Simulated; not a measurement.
A periodic model of liquid or glassy (it is in mid-quench) titania (Ti$_{24}$O$_{48}$): The frame is taken from the quench, at a set temperature of 1170 K (mean kinetic temperature of the ramp that ends there 1290 K), run with the CHGNet potential and a short-range wall. O atoms were pushed apart under 1.9 Å during the dynamics, to hinder bonds among them. The volume is set by the preparation, not predicted. It is a model cell: composition and starting density were chosen by hand, and all elements were melted together. The stretch lasted under a few ps.

```xyz
72
Lattice="9.8328 0.0000 0.0000 0.0000 9.8328 0.0000 0.0000 0.0000 9.8328" Properties=species:S:1:pos:R:3 pbc="T T T"
Ti     6.2523     8.4752     8.9825
Ti     3.0057     8.1710     3.7476
Ti     0.8177     9.6685     8.4536
Ti     0.8825     4.1340     9.2993
Ti     3.0933     1.8105     8.6625
Ti     6.2195     1.0248     0.6970
Ti     3.5339     4.9490     7.3854
Ti     1.9758     5.9463     2.0528
Ti     5.4975     2.1493     6.5024
Ti     9.5118     1.5442     1.4892
Ti     4.7050     0.9824     3.7591
Ti     8.2086     1.4097     7.6701
Ti     6.7244     3.5154     2.3866
Ti     1.2055     2.9516     6.4960
Ti     6.5345     8.7587     5.2982
Ti     9.0400     6.6136     9.8236
Ti     0.1175     0.2733     4.8991
Ti     3.4751     8.5064     0.6295
Ti     3.8982     8.2983     7.1017
Ti     3.7858     4.5769     4.3044
Ti     6.7531     5.5220     5.2718
Ti     4.3378     4.7445     0.6877
Ti     9.0055     5.3214     3.2954
Ti     6.9258     4.7722     8.5316
O      2.9022     4.3322     9.3682
O      8.4948     3.6382     2.4998
O      7.7581     1.6067     1.3537
O      9.4120     9.8195     7.1704
O      4.3894     1.0310     7.4199
O      4.2367     8.7663     5.3773
O      6.7668     0.9619     6.2466
O      4.8993     5.3518     8.6362
O      4.4362     8.3606     8.9979
O      5.9650     4.6889     3.5842
O      9.7637     1.1836     3.3750
O      1.4853     1.2689     5.7540
O      6.9301     5.6802     6.9632
O      4.4708     2.4724     4.9242
O      2.2006     9.1428     7.4135
O      6.1998     4.3590     0.6415
O      6.1118     0.1980     3.7475
O      2.3844     3.8842     5.1624
O      5.7540     9.2338     0.9919
O      1.0972     2.3001     8.5520
O      2.4583     0.2393     9.6996
O      2.0243     7.8153     2.0618
O      0.0533     7.8798     8.8906
O      6.0543     8.2213     7.0940
O      0.7927     5.5116     3.5567
O      7.2679     6.9659     9.2548
O      6.6897     3.1352     7.8622
O      8.7557     4.7340     9.1026
O      1.6433     8.6609     4.8086
O      5.5594     1.9716     2.3126
O      1.0813     4.7778     7.4633
O      3.2226     4.4344     2.3202
O      3.7891     9.4073     2.5622
O      9.6966     0.2613     0.2498
O      0.8698     5.6782     0.6170
O      9.0933     2.6711     6.5405
O      7.1913     0.2659     8.8135
O      3.7743     6.5680     0.8829
O      4.8305     4.7088     5.8706
O      3.2733     6.3471     3.8697
O      3.2605     6.6902     7.1384
O      8.4351     9.0334     4.9977
O      8.4156     4.9573     4.9813
O      8.8854     6.5113     1.8692
O      0.6658     3.1603     1.1555
O      6.6121     7.1368     4.4467
O      3.1284     3.0947     7.2393
O      4.5860     2.2325     9.7787
```

Computed with PBE, scalar-relativistic without spin-orbit coupling (plane waves to 420 eV, PAW). Sampling: the zone centre alone; Fermi-Dirac width 0.1 eV; no spin polarisation.

**Question.** What static pressure (without the ions' kinetic part) does the frame have on this sampling and cutoff?

**Answer.** 0.21 GPa

**Question.** List the forces that the calculation returns.

**Answer.** 
```json
[
 {"atom": "Ti1", "Fx": "2.93", "Fy": "-1.55", "Fz": "-1.13"},
 {"atom": "Ti2", "Fx": "-2.08", "Fy": "0.28", "Fz": "2.05"},
 {"atom": "Ti3", "Fx": "0.23", "Fy": "-2.69", "Fz": "1.78"},
 {"atom": "Ti4", "Fx": "0.22", "Fy": "0.09", "Fz": "-0.16"},
 {"atom": "Ti5", "Fx": "2.73", "Fy": "0.61", "Fz": "1.32"},
 {"atom": "Ti6", "Fx": "-2.47", "Fy": "2.41", "Fz": "-1.27"},
 {"atom": "Ti7", "Fx": "-0.01", "Fy": "-1.36", "Fz": "1.74"},
 {"atom": "Ti8", "Fx": "0.43", "Fy": "0.05", "Fz": "0.89"},
 {"atom": "Ti9", "Fx": "-2.41", "Fy": "1.13", "Fz": "1.60"},
 {"atom": "Ti10", "Fx": "3.59", "Fy": "1.58", "Fz": "1.60"},
 {"atom": "Ti11", "Fx": "-3.08", "Fy": "0.91", "Fz": "-2.39"},
 {"atom": "Ti12", "Fx": "0.91", "Fy": "0.73", "Fz": "-3.66"},
 {"atom": "Ti13", "Fx": "-0.45", "Fy": "0.74", "Fz": "-1.11"},
 {"atom": "Ti14", "Fx": "0.21", "Fy": "0.71", "Fz": "-0.15"},
 {"atom": "Ti15", "Fx": "2.07", "Fy": "-0.14", "Fz": "-0.95"},
 {"atom": "Ti16", "Fx": "0.66", "Fy": "0.15", "Fz": "1.04"},
 {"atom": "Ti17", "Fx": "1.85", "Fy": "-1.76", "Fz": "0.16"},
 {"atom": "Ti18", "Fx": "-1.62", "Fy": "1.50", "Fz": "4.63"},
 {"atom": "Ti19", "Fx": "-1.40", "Fy": "1.94", "Fz": "-0.66"},
 {"atom": "Ti20", "Fx": "-1.35", "Fy": "-0.59", "Fz": "-0.14"},
 {"atom": "Ti21", "Fx": "-1.11", "Fy": "-0.29", "Fz": "-1.65"},
 {"atom": "Ti22", "Fx": "-1.38", "Fy": "0.43", "Fz": "-1.63"},
 {"atom": "Ti23", "Fx": "-1.68", "Fy": "0.00", "Fz": "-1.80"},
 {"atom": "Ti24", "Fx": "-0.47", "Fy": "1.31", "Fz": "0.85"},
 {"atom": "O25", "Fx": "-0.86", "Fy": "-0.56", "Fz": "0.33"},
 {"atom": "O26", "Fx": "-0.86", "Fy": "0.81", "Fz": "0.88"},
 {"atom": "O27", "Fx": "-1.37", "Fy": "0.65", "Fz": "-0.53"},
 {"atom": "O28", "Fx": "-2.15", "Fy": "2.52", "Fz": "-0.44"},
 {"atom": "O29", "Fx": "0.41", "Fy": "-0.51", "Fz": "0.11"},
 {"atom": "O30", "Fx": "1.08", "Fy": "0.74", "Fz": "-2.16"},
 {"atom": "O31", "Fx": "1.45", "Fy": "-0.02", "Fz": "0.39"},
 {"atom": "O32", "Fx": "1.12", "Fy": "-0.78", "Fz": "-0.30"},
 {"atom": "O33", "Fx": "-0.63", "Fy": "-0.36", "Fz": "-1.67"},
 {"atom": "O34", "Fx": "0.04", "Fy": "-1.49", "Fz": "-0.84"},
 {"atom": "O35", "Fx": "0.16", "Fy": "-0.59", "Fz": "-0.83"},
 {"atom": "O36", "Fx": "-0.75", "Fy": "1.47", "Fz": "0.23"},
 {"atom": "O37", "Fx": "0.58", "Fy": "0.28", "Fz": "2.41"},
 {"atom": "O38", "Fx": "1.54", "Fy": "-1.95", "Fz": "-0.66"},
 {"atom": "O39", "Fx": "1.39", "Fy": "-0.53", "Fz": "0.18"},
 {"atom": "O40", "Fx": "0.58", "Fy": "-0.55", "Fz": "1.91"},
 {"atom": "O41", "Fx": "3.36", "Fy": "-2.71", "Fz": "2.12"},
 {"atom": "O42", "Fx": "-0.33", "Fy": "1.11", "Fz": "-0.88"},
 {"atom": "O43", "Fx": "-0.30", "Fy": "-1.58", "Fz": "-0.43"},
 {"atom": "O44", "Fx": "0.47", "Fy": "-1.13", "Fz": "-1.36"},
 {"atom": "O45", "Fx": "1.23", "Fy": "-1.09", "Fz": "0.73"},
 {"atom": "O46", "Fx": "-0.24", "Fy": "-0.02", "Fz": "-0.67"},
 {"atom": "O47", "Fx": "0.59", "Fy": "0.00", "Fz": "0.40"},
 {"atom": "O48", "Fx": "-0.24", "Fy": "0.69", "Fz": "0.24"},
 {"atom": "O49", "Fx": "3.61", "Fy": "0.10", "Fz": "-0.55"},
 {"atom": "O50", "Fx": "-1.10", "Fy": "0.59", "Fz": "0.44"},
 {"atom": "O51", "Fx": "-0.25", "Fy": "-2.35", "Fz": "-0.88"},
 {"atom": "O52", "Fx": "-0.40", "Fy": "0.52", "Fz": "0.04"},
 {"atom": "O53", "Fx": "-0.77", "Fy": "0.64", "Fz": "-1.85"},
 {"atom": "O54", "Fx": "-0.98", "Fy": "1.00", "Fz": "0.48"},
 {"atom": "O55", "Fx": "0.83", "Fy": "-1.38", "Fz": "0.72"},
 {"atom": "O56", "Fx": "0.98", "Fy": "-0.42", "Fz": "-0.87"},
 {"atom": "O57", "Fx": "0.21", "Fy": "1.00", "Fz": "0.06"},
 {"atom": "O58", "Fx": "0.11", "Fy": "1.14", "Fz": "0.28"},
 {"atom": "O59", "Fx": "1.51", "Fy": "0.10", "Fz": "-0.51"},
 {"atom": "O60", "Fx": "-0.11", "Fy": "-1.48", "Fz": "1.21"},
 {"atom": "O61", "Fx": "-1.22", "Fy": "0.53", "Fz": "1.35"},
 {"atom": "O62", "Fx": "-0.06", "Fy": "-0.06", "Fz": "0.38"},
 {"atom": "O63", "Fx": "0.37", "Fy": "0.72", "Fz": "0.65"},
 {"atom": "O64", "Fx": "0.55", "Fy": "-0.06", "Fz": "0.40"},
 {"atom": "O65", "Fx": "-0.91", "Fy": "0.33", "Fz": "-0.80"},
 {"atom": "O66", "Fx": "-1.78", "Fy": "0.11", "Fz": "0.29"},
 {"atom": "O67", "Fx": "-0.43", "Fy": "0.18", "Fz": "0.08"},
 {"atom": "O68", "Fx": "-1.68", "Fy": "0.90", "Fz": "-0.37"},
 {"atom": "O69", "Fx": "-0.67", "Fy": "-1.97", "Fz": "-1.26"},
 {"atom": "O70", "Fx": "-0.25", "Fy": "1.19", "Fz": "0.66"},
 {"atom": "O71", "Fx": "0.29", "Fy": "-0.80", "Fz": "0.30"},
 {"atom": "O72", "Fx": "-0.43", "Fy": "-1.11", "Fz": "-0.37"}
]
```
(forces in eV/Å)
